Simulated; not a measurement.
F on the 1x1 (0001) surface of TiB2 (cut with top plane Ti), one in a 2x2 cell, energies for each (31.9 Å²). Energies are against ½ F2(g), without zero-point or thermal terms; each row is named by its start.

Method: PBE (plane waves to 420 eV, PAW).

Which site binds most strongly?
A) top Ti
B) over B at depth 1.5 Å
C) bridge Ti-Ti (span 3.0 Å)

B, over B at depth 1.5 Å. Adsorption energies: over B at depth 1.5 Å -5.37 eV; bridge Ti-Ti (span 3.0 Å) -5.23 eV; top Ti -4.49 eV.
